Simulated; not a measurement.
ZnS: response to strain

The reference is ZnS in the zinc blende structure (space group F-43m, No. 216; a = 5.443 Å). Axes: x, y, z lie along the cube axes.

Strains are applied to the cell and any free atomic positions relax; under biaxial strain the out-of-plane vector relaxes too.

Levels (PAW, earlier PAW set): PBE (420 eV, scalar-relativistic without spin-orbit coupling); PBEsol (420 eV, no SOC).

The base cell above is that of PBE; each level relaxes its own structures.

```json
[
 {"case": "biaxial strain +2.45 %, plane normal [001], relaxed out of plane", "shift of the gap caused by the change, PBE": "-0.20 eV", "shift of the gap caused by the change, PBEsol": "-0.20 eV"},
 {"case": "biaxial strain +3.05 %, plane normal [001], relaxed out of plane", "shift of the gap caused by the change, PBE": "-0.25 eV", "shift of the gap caused by the change, PBEsol": "…"},
 {"case": "biaxial strain −2.89 %, plane normal [110], relaxed out of plane", "shift of the gap caused by the change, PBE": "+0.01 eV", "shift of the gap caused by the change, PBEsol": "-0.02 eV"},
 {"case": "biaxial strain +0.54 %, plane normal [110], relaxed out of plane", "shift of the gap caused by the change, PBE": "-0.06 eV", "shift of the gap caused by the change, PBEsol": "…"},
 {"case": "biaxial strain −1.70 %, plane normal [111], relaxed out of plane", "shift of the gap caused by the change, PBE": "+0.04 eV", "shift of the gap caused by the change, PBEsol": "+0.02 eV"},
 {"case": "isotropic strain −2.27 %", "shift of the gap caused by the change, PBE": "+0.30 eV", "shift of the gap caused by the change, PBEsol": "…"},
 {"case": "isotropic strain −1.06 %", "shift of the gap caused by the change, PBE": "+0.14 eV", "shift of the gap caused by the change, PBEsol": "+0.14 eV"},
 {"case": "uniaxial strain ε_yy = +2.46 %", "shift of the gap caused by the change, PBE": "-0.13 eV", "shift of the gap caused by the change, PBEsol": "…"},
 {"case": "uniaxial strain ε_yy = +2.61 %", "shift of the gap caused by the change, PBE": "-0.14 eV", "shift of the gap caused by the change, PBEsol": "-0.14 eV"},
 {"case": "uniaxial strain ε_zz = +0.65 %", "shift of the gap caused by the change, PBE": "-0.04 eV", "shift of the gap caused by the change, PBEsol": "…"},
 {"case": "uniaxial strain ε_zz = +0.85 %", "shift of the gap caused by the change, PBE": "-0.05 eV", "shift of the gap caused by the change, PBEsol": "…"},
 {"case": "tensor shear ε_xy = +0.46 %", "shift of the gap caused by the change, PBE": "-0.02 eV", "shift of the gap caused by the change, PBEsol": "-0.03 eV"}
]
```

Q: Some entries are withheld; estimate them.

A: 
- biaxial strain +3.05 %, plane normal [001], relaxed out of plane, shift of the gap caused by the change, PBEsol: -0.24 eV
- biaxial strain +0.54 %, plane normal [110], relaxed out of plane, shift of the gap caused by the change, PBEsol: -0.06 eV
- isotropic strain −2.27 %, shift of the gap caused by the change, PBEsol: +0.30 eV
- uniaxial strain ε_yy = +2.46 %, shift of the gap caused by the change, PBEsol: -0.14 eV
- uniaxial strain ε_zz = +0.65 %, shift of the gap caused by the change, PBEsol: -0.04 eV
- uniaxial strain ε_zz = +0.85 %, shift of the gap caused by the change, PBEsol: -0.05 eV

The two levels differ by at most about 0.03 eV. Near ties aside, they put the cases in the same order.

A biaxial case was relaxed in a doubled cell and then solved in the primitive one. Semilocal Kohn–Sham gaps tend to fall short of experiment. No phonon test of stability was made.
